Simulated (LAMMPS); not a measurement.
Simulation of a melt made from Ni (fcc), 256 atoms, at 1900 K and 0 GPa, brought to that temperature within a few picoseconds.

Method: MD with a machine-learned potential, pair style snap, file Ni_Zuo_JPCA2020.quadratic.snap (LAMMPS).

Problem. Estimate the enthalpy per atom (kinetic energy included, on the potential's own energy scale, where the fcc crystal at 0 K has -5.780 eV per atom), the volume per atom, the self-diffusion coefficient of Ni (not corrected for cell size; error set to 5 % at least), the most common Ni-Ni-Ni angle, the state found for this model.

Solution. enthalpy per atom: -5.045 ± 0.003 eV; volume per atom: 12.52 ± 0.01 Å³; self-diffusion coefficient of Ni (not corrected for cell size; error set to 5 % at least): (4.8 ± 0.2) × 10^-5 cm²/s; most common Ni-Ni-Ni angle: in the 3° bin centred on 55.5° (mean of all 96°); state found: liquid.
